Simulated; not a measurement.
Take TlBiS₂ (space group R-3m, No. 166; a = 4.0847 Å, c = 21.7036 Å (hexagonal axes)) as the base.

Levels (PAW): PBEsol (420 eV, no spin-orbit coupling); PBEsol+SOC (420 eV, noncollinear with spin-orbit coupling).

The geometry is relaxed with PBEsol.

| Quantity | Result |
|---|---|
| PBEsol lowest conduction level above the VBM at special points | Γ 0.16 eV; F 0.29 eV; T 1.19 eV; S₀ 1.65 eV |
| PBEsol pressure | 0.00 GPa |
| PBEsol gap character | direct at Γ |

Q: How does going to PBEsol+SOC change the lowest conduction level above the VBM at special points, pressure and gap character?

A: The lowest conduction level above the VBM at special points goes from Γ 0.16 eV; F 0.29 eV; T 1.19 eV; S₀ 1.65 eV to Γ 0.21 eV; F 0.12 eV; T 0.84 eV; S₀ 1.59 eV; the pressure goes from zero to -0.09 GPa; the gap character goes from direct at Γ to direct at F.

Single points use the geometry relaxed with PBEsol. The spin-orbit shifts are approximate. Spin-orbit coupling, missing from the scalar runs, can matter with Bi and Tl. Whether these cells are dynamically stable was not tested. A zero or small gap of TlBiS2 can be the functional's error rather than a property of the material.
